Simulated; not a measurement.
# Uncharged defects in SiO2 (quartz)

Each row is a formation energy against the perfect crystal and the reservoirs in brackets; V_X is an empty X site, X_Y an X atom on a Y site, X_i an atom off the sites. Values in eV.

Plane-wave PAW calculations with the program, its default PAW set, cutoff 420 eV, 500 eV for r2SCAN. The structures are at rest with PBE, within the held lattices; other levels are single points on them. HSE06 runs on coarser k-point meshes, mended by the PBE difference between the two meshes. Some cells are metallic or hold partly filled levels, where a hybrid on a coarse mesh is less sure. Neutral cells; Fermi-Dirac smearing of at most 0.10 eV in the solids, energies taken to zero width. The lattices are those relaxed with PBE, so at other levels the solids can be strained, which adds to the spread. Larger cells are relaxed from a start prepared with the learned potential CHGNet, on a coarser mesh till forces fall under 0.03 eV/Å, which some starts already meet. A dispersion term (D3(BJ), or D4 for r2SCAN) was computed beside these levels and is taken off wherever the name lacks it. The PAW files were made for PBE and serve at the other functionals too. Space groups of crystals are read within 0.01 Å. Nuclei at rest; no vibrational terms. Cells are local rest points, mostly with their start's symmetry. No Hubbard U is applied. Spin states are those reached from the starting moments, not proven ground states. Values are for these cell sizes. Mesh and cell size may move defect energies by 0.1 eV or more. The value holds for the reservoirs listed; other chemical potentials shift it. For some rows a cell is symmetric and got no random move, so less symmetric positions weren't tried.

| system | PBE | r2SCAN | HSE06 | PBEsol | RPBE |
|---|---|---|---|---|---|
| Si_i (72 sites; Si_i amid 2 O and 2 Si; Si (diamond)) | 5.81 | 6.33 | 6.35 | [?] | 6.11 |
| V_O (72 sites; V_O amid 2 Si; Si (diamond)) | 1.06 | 1.28 | 1.22 | 1.14 | 0.99 |
| H_i + N_O (72 sites; H_i amid 1 N; 1.0 Å apart; H2O (gas); NH3 (gas)) | 1.04 | 1.09 | 1.06 | 0.94 | 1.13 |
| V_O (72 sites; V_O amid 2 Si; O2 (gas)) | 5.23 | 5.82 | 5.63 | 5.42 | 4.93 |
| Cu_i (72 sites; Cu_i amid 2 O and 2 Si; Cu (fcc)); parallel moments | 4.54 | 4.54 | 4.44 | 4.41 | 4.74 |

Task: Fill in the missing entries.

Result: 
- Si_i (72 sites; Si_i amid 2 O and 2 Si; Si (diamond)), PBEsol: 5.45
